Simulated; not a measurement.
Output of an unnamed-code run (abridged):

```
WARN dft: RAYON_NUM_THREADS=1 ignored (pool sized by the plan → 1); use --threads N
Pseudopotentials: kind: paw
Pseudopotential: Mn, paw, valence charge 15
Pseudopotential: Ir, paw, valence charge 17
Crystal: 2 atoms, lattice volume = 25.753 Å³
Basis set: ecut = 420 eV, 505 PW (Γ), exchange–correlation on 36×36×50 points (8 copies of the dense FFT grid, shifted against one another)
Bands: 22, of which v1, the nominal top of the filled ones, is band 16 counted from 1 (15 counted from 0)
Symmetry: 8 space group operations
Space group: P4mm (ITA 99), of the structure as read, at distance tolerance 3.0e-5 Å
Magnetic group: BNS 99.163 (UNI 823), of the structure as read, at distance tolerance 3.0e-5 Å
k-points: 140 of 1296 (time reversal used)
PAW frozen core: Mn, regenerated for the run's functional, and the local potential with it
PAW frozen core: Ir, regenerated for the run's functional, and the local potential with it
Initial density: superposition of atomic densities (chi_scale 0.1, normalization cell)
Starting moments: Σ|m| = 4 μB on 1 of 2 sites
Initial wavefunctions: pseudopotential atomic-orbital guess
Eigensolver: davidson
Functional: x = pbesol(κ = 0.804, μ = 0.12345679012345678), c = pbesol(β = 0.046)
SCF iter   1: F=—  HF=-15669.971136 eV  |F-HF|=—  |Δ(HF+E_count)|=         —  Δρ=2.27e-1 (↑2.27e-1 ↓1.21e-1)  dr2=3.04e0  dr2_m=6.98e0  M=1.287 μB ∫|m|=1.576 μB  β_m=0.30  ethr=3.10e-3  ⟨swp⟩=4.1  Hψ=22410  notcnv=0
Mixer restart at iter 1: flushing history
all-band conjugate gradients solve this SCF's bands
preconditioner: auto → none
SCF iter   2: F=—  HF=-15667.933402 eV  |F-HF|=—  |Δ(HF+E_count)|=    2.04e0  Δρ=1.09e-1 (↑1.09e-1 ↓9.11e-2)  dr2=4.60e-1  dr2_m=2.26e0  M=1.529 μB ∫|m|=1.863 μB  β_m=0.46  ethr=3.10e-3  ⟨swp⟩=2.3  Hψ=11615  notcnv=0
SCF iter   3: F=—  HF=-15668.610632 eV  |F-HF|=—  |Δ(HF+E_count)|=   6.77e-1  Δρ=1.00e-1 (↑1.00e-1 ↓2.77e-2)  dr2=3.23e0  dr2_m=7.32e-1  M=1.363 μB ∫|m|=1.612 μB  β_m=0.36  ethr=1.44e-3  ⟨swp⟩=3.3  Hψ=13884  notcnv=0
SCF iter   4: F=—  HF=-15667.931588 eV  |F-HF|=—  |Δ(HF+E_count)|=   6.79e-1  Δρ=2.90e-2 (↑1.50e-2 ↓2.90e-2)  dr2=8.30e-2  dr2_m=1.06e-1  M=1.387 μB ∫|m|=1.732 μB  β_m=0.45  ethr=1.44e-3  ⟨swp⟩=3.3  Hψ=13787  notcnv=0
SCF iter   5: F=—  HF=-15668.093760 eV  |F-HF|=—  |Δ(HF+E_count)|=   1.62e-1  Δρ=3.16e-3 (↑3.16e-3 ↓2.95e-3)  dr2=7.43e-3  dr2_m=6.64e-4  M=1.199 μB ∫|m|=1.520 μB  β_m=0.66  ethr=2.59e-4  ⟨swp⟩=2.3  Hψ=12066  notcnv=0
SCF iter   6: F=—  HF=-15668.095610 eV  |F-HF|=—  |Δ(HF+E_count)|=   1.85e-3  Δρ=3.31e-3 (↑1.93e-3 ↓3.31e-3)  dr2=7.74e-3  dr2_m=1.42e-4  M=1.204 μB ∫|m|=1.511 μB  β_m=0.68  ethr=2.32e-5  ⟨swp⟩=2.2  Hψ=10636  notcnv=0
SCF iter   7: F=—  HF=-15668.095135 eV  |F-HF|=—  |Δ(HF+E_count)|=   4.74e-4  Δρ=1.18e-3 (↑1.18e-3 ↓4.78e-4)  dr2=9.34e-4  dr2_m=5.36e-5  M=1.184 μB ∫|m|=1.479 μB  β_m=0.58  ethr=2.32e-5  ⟨swp⟩=2.0  Hψ=9793  notcnv=0
SCF iter   8: F=—  HF=-15668.095109 eV  |F-HF|=—  |Δ(HF+E_count)|=   2.63e-5  Δρ=8.51e-4 (↑8.51e-4 ↓2.62e-4)  dr2=3.24e-4  dr2_m=2.73e-5  M=1.183 μB ∫|m|=1.477 μB  β_m=0.70  ethr=2.92e-6  ⟨swp⟩=2.4  Hψ=8103  notcnv=0
SCF iter   9: F=—  HF=-15668.095186 eV  |F-HF|=—  |Δ(HF+E_count)|=   7.67e-5  Δρ=2.43e-4 (↑2.43e-4 ↓1.88e-4)  dr2=1.78e-6  dr2_m=1.08e-5  M=1.185 μB ∫|m|=1.479 μB  β_m=0.84  ethr=1.01e-6  ⟨swp⟩=2.0  Hψ=7257  notcnv=0
SCF iter  10: F=—  HF=-15668.095186 eV  |F-HF|=—  |Δ(HF+E_count)|=   5.14e-7  Δρ=4.60e-5 (↑4.60e-5 ↓3.93e-5)  dr2=2.33e-6  dr2_m=2.91e-8  M=1.184 μB ∫|m|=1.477 μB  β_m=0.79  ethr=5.56e-9  ⟨swp⟩=2.0  Hψ=9743  notcnv=0
SCF iter  11: F=—  HF=-15668.095187 eV  |F-HF|=—  |Δ(HF+E_count)|=   2.21e-7  Δρ=7.57e-6 (↑2.60e-6 ↓7.57e-6)  dr2=3.14e-8  dr2_m=3.45e-9  M=1.184 μB ∫|m|=1.477 μB  β_m=0.78  ethr=5.56e-9  ⟨swp⟩=2.0  Hψ=7365  notcnv=0
SCF iter  12: F=-15668.095186 eV  HF=-15668.095187 eV  |F-HF|=1.90e-8  |Δ(HF+E_count)|=  8.62e-10  Δρ=4.38e-6 (↑4.38e-6 ↓3.09e-6)  dr2=2.03e-8  dr2_m=8.25e-10  M=1.184 μB ∫|m|=1.477 μB  ethr=9.82e-11  ⟨swp⟩=2.0  Hψ=18640  notcnv=0
SCF 1 converged in 12 iterations: F = -15668.095186 eV  dr2 = 2.03e-8
SCF converged after 12 iterations
Magnetization: 1.1843 μB (16.5922 up, 15.4078 down)
Absolute magnetization: 1.4796 μB (∫|ρ↑−ρ↓|, with the PAW one-centre terms)
Spin contamination: 0.0846 ħ² per cell (⟨S²⟩ above its minimum at these occupations)
Per-site moments (μB) at R_I (Å): [(1.2846440871016431, 1.066228226892558), (-0.1081843923220364, 1.066228226892558)]
Free energy (F): -15668.095186 eV
Harris-Foulkes:  -15668.095187 eV  (|F-HF|=1.90e-8)
Internal energy: -15668.023526 eV  (E = F + TS)
E sigma→0 (E₀):  -15668.059356 eV
Entropy (-TS):   -0.071660 eV (-35.830 meV/atom)
Fermi energy:    22.318834 eV
--- Per-component energies (eV) ---
  E_band       = -264.963212
  E_kinetic    = 928.579347
  E_local      = -2716.630084  (includes V_loc(G=0)·N_el)
  E_nonlocal   = 315.612583
  E_hartree    = 1091.004348
  E_xc         = -380.666766
  E_vxc        = -446.526456  (∫ρ·V_xc dr)
  E_paw        = -10356.379700  (= ΣΔE_a)
  E_vpaw       = -528.007423  (= ΣTr[D̂ρ^β])
  E_aug_tail   = 0.000036  (compensation charges beyond the density's cutoff)
  E_ewald      = -4549.978227
  E_core_change = 0.434935  (= ΣΔE_core)
  E_smearing   = -0.071660  (= −TS)
  E_closure    = -0.000000  (closes the sum)
  Σ components = -15668.095186   (vs F -15668.095186, Δ=0.00e0)
--- Forces (eV/Å), atoms counted from 1 ---
  atom   1  Mn    -0.00000000     0.00000000    -0.27695840
  atom   2  Ir     0.00000000     0.00000000     0.27696808
  max |Σ_I F_I| component: 9.69e-6 eV/Å
--- Stress (GPa, compression-positive) ---
       -9.742412       0.000000      -0.000000
        0.000000      -9.742412       0.000000
       -0.000000       0.000000      -9.135677
  P = ⅓ Tr σ = -9.5402 GPa (-95.402 kbar)
  The stress holds the Pulay correction. Without it, at fixed plane waves, as pw.x and ABINIT print it: P = -9.5962 GPa
--- Band table (eV; the first three rows and the last of 280) ---
  k-point 0 ↑: bands = ["-70.1883", "-57.4378", "-27.1437", "-26.8109", "-26.8109", "-26.2665", "-26.1099", "-26.1099", "12.4426", "15.8248", "16.0488", "19.7321", "19.7321", "20.4095", "21.5809", "21.7962", "23.3499", "23.7413", "23.7413", [...]
  k-point 1 ↑: bands = ["-70.1882", "-57.4378", "-27.1317", "-26.8080", "-26.8080", "-26.2818", "-26.1131", "-26.1131", "12.6050", "15.9137", "16.0998", "19.8092", "19.8092", "20.3146", "21.6200", "21.6906", "23.3016", "23.5376", "23.5376", [...]
  k-point 2 ↑: bands = ["-70.1881", "-57.4380", "-27.0991", "-26.8003", "-26.8003", "-26.3225", "-26.1211", "-26.1211", "13.0610", "16.1570", "16.2388", "20.0385", "20.0385", "20.0668", "21.3942", "21.7304", "22.9506", "23.0115", "23.0115", [...]
  k-point 139 ↓: bands = ["-70.1819", "-55.9776", "-27.3241", "-27.3241", "-26.9718", "-24.9938", "-24.9938", "-24.8850", "16.0060", "17.5893", "17.5893", "19.5474", "20.5812", "20.5812", "21.6679", "23.0081", "24.1186", "24.5747", "30.4883", [...]
```

The structure:

```
CELL_PARAMETERS angstrom
      2.65496     0.00000     0.00000
      0.00000     2.65496     0.00000
      0.00000     0.00000     3.65346
ATOMIC_POSITIONS crystal
  Mn 0.50000 0.50000 0.51369
  Ir 0.00000 0.00000 0.00000
```
Moments meant for the start (each program seeds them in its own way; μB, in the order of the atoms Mn Ir): 4.0 0.0.

Question: Reconstruct the input of this run.

Answer: Other spellings and defaults could give the same log, and not every line can be read from it. The input that was run (DFT, PBEsol, plane waves, default PAW files made with PBE):

Unnamed-code input:
```yaml
crystal:
  lattice:
    - [2.65496100, 0.00000000, 0.00000000]
    - [0.00000000, 2.65496100, 0.00000000]
    - [0.00000000, 0.00000000, 3.65345700]
  atoms:
    - { symbol: Mn, position_ang: [1.32748050, 1.32748050, 1.87672971], spin: 4.0 }
    - { symbol: Ir, position_ang: [0.00000000, 0.00000000, 0.00000000] }
basis:
  ecutwfc: 420.0 eV
kpoints:
  mp_grid: { grid: [12, 12, 9] }
hamiltonian:
  xc: pbesol
  pseudopotentials: { kind: paw }
magnetization:
  spin_polarized: true
scf:
  occupations: { method: fermi_dirac, width: 0.1 eV }
output:
  forces: true
  eigenvalues: true
  stress: true
```

The starting cell comes from a database of computed structures (which also holds hypothetical and non-ambient phases and stackings), without a prior relaxation at this level. Its lattice was rescaled by up to half a per cent. One atom was moved a little off its site on purpose. Spin-orbit coupling is off. With one Mn atom in the cell only a parallel order of the Mn moments is possible, whereas MnIr in this layered tetragonal structure is an antiferromagnet. The energy, moments and pressure are thus not those of its magnetic ground state. With a pressure of about -10 GPa the cell is away from its equilibrium volume at this level. The unnamed code's pressure includes its estimate of the finite-basis (Pulay) stress.

The unnamed code is an electronic-structure program.
